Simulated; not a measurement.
zinc blende HgS, (111) cell, strained to ZnSe (HgS held in this type, which need not be the stable form; held in plane at the lattice of ZnSe): strain -4.32 and -4.32 % in plane, +3.85 % along the normal after relaxing.

```yaml
crystal:
  lattice:
    - [4.05376, 0.00000, 0.00000]
    - [-2.02688, 3.51066, 0.00000]
    - [0.00000, 0.00000, 10.77744]
  atoms:
    - { symbol: Hg, position: [0.00000, 0.00000, 0.00748] }
    - { symbol: S, position: [0.00000, 0.00000, 0.24252] }
    - { symbol: Hg, position: [0.33333, 0.66667, 0.34081] }
    - { symbol: S, position: [0.33333, 0.66667, 0.57586] }
    - { symbol: Hg, position: [0.66667, 0.33333, 0.67414] }
    - { symbol: S, position: [0.66667, 0.33333, 0.90919] }
```

Levels used, each named beside its values: PBE (plane waves to 420 eV, PAW); PBE with spin-orbit coupling (plane waves to 420 eV, PAW); HSE06 (plane waves to 420 eV, PAW). Geometries and values that name no level are of the first. Values not marked SOC have no spin–orbit coupling. Its k-point mesh 9×9×3, Fermi–Dirac width 0.01 eV. HSE06 ran on meshes of its own (6×6×2); its edges and gaps are taken over the mesh and over extra points off it, mostly where PBE has its edges.

All levels ran on one geometry.

```json
[
 {"level": "PBE", "mesh": "9×9×3", "gap (eV)": "under 0.05", "valence edge over the mean potential (eV)": "–", "conduction edge (eV)": "–"},
 {"level": "HSE06", "mesh": "6×6×2", "gap (eV)": "___", "valence edge over the mean potential (eV)": "___", "conduction edge (eV)": "___"},
 {"level": "PBE+SOC", "mesh": "9×9×3", "gap (eV)": "under 0.05", "valence edge over the mean potential (eV)": "–", "conduction edge (eV)": "–"}
]
```

Question: Fill in the missing entries.

Answer: 
- HSE06, gap (eV): 0.24
- HSE06, valence edge over the mean potential (eV): 1.98
- HSE06, conduction edge (eV): 2.22
